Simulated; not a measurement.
Start of a relaxation of (AlN)8/(TiN)4 rock salt (001) superlattice on AlN (AlN held in this type, which need not be the stable form):

```
CELL_PARAMETERS angstrom
      2.87831     0.00000     0.00000
      0.00000     2.87831     0.00000
      0.00000     0.00000    25.03521
ATOMIC_POSITIONS crystal
  Al 0.00000 0.00000 0.00000
  N  0.50000 0.50000 0.00000
  Al 0.50000 0.50000 0.08130
  N  0.00000 0.00000 0.08130
  Al 0.00000 0.00000 0.16259
  N  0.50000 0.50000 0.16259
  Al 0.50000 0.50000 0.24389
  N  0.00000 0.00000 0.24389
  Al 0.00000 0.00000 0.32518
  N  0.50000 0.50000 0.32518
  Al 0.50000 0.50000 0.40648
  N  0.00000 0.00000 0.40648
  Al 0.00000 0.00000 0.48778
  N  0.50000 0.50000 0.48778
  Al 0.50000 0.50000 0.56907
  N  0.00000 0.00000 0.56907
  Ti 0.00000 0.00000 0.65342
  N  0.50000 0.50000 0.65342
  Ti 0.50000 0.50000 0.74083
  N  0.00000 0.00000 0.74083
  Ti 0.00000 0.00000 0.82824
  N  0.50000 0.50000 0.82824
  Ti 0.50000 0.50000 0.91565
  N  0.00000 0.00000 0.91565
```

Method: PBE (plane waves to 420 eV, PAW). Spin–orbit coupling is left out; the runs are not spin-polarised. Its k-point mesh 13×13×2, Fermi–Dirac width 0.05 eV.

Held fixed: cell quantities a, b, angles; free forces relaxed under 0.02 eV/Å.

### Question
What does it relax into, and how much energy is released?

### Answer
The energy falls by 0.255 eV, and the end has space group P4/nmm, which the start had and the run cannot lower.

```
CELL_PARAMETERS angstrom
      2.87831     0.00000     0.00000
      0.00000     2.87831     0.00000
      0.00000     0.00000    25.10747
ATOMIC_POSITIONS crystal
  Al 0.00000 0.00000 0.00054
  N  0.50000 0.50000 0.00076
  Al 0.50000 0.50000 0.08188
  N  0.00000 0.00000 0.08187
  Al 0.00000 0.00000 0.16295
  N  0.50000 0.50000 0.16295
  Al 0.50000 0.50000 0.24401
  N  0.00000 0.00000 0.24401
  Al 0.00000 0.00000 0.32506
  N  0.50000 0.50000 0.32507
  Al 0.50000 0.50000 0.40613
  N  0.00000 0.00000 0.40612
  Al 0.00000 0.00000 0.48720
  N  0.50000 0.50000 0.48720
  Al 0.50000 0.50000 0.56853
  N  0.00000 0.00000 0.56831
  Ti 0.00000 0.00000 0.65711
  N  0.50000 0.50000 0.65157
  Ti 0.50000 0.50000 0.73950
  N  0.00000 0.00000 0.74242
  Ti 0.00000 0.00000 0.82957
  N  0.50000 0.50000 0.82665
  Ti 0.50000 0.50000 0.91196
  N  0.00000 0.00000 0.91750
```
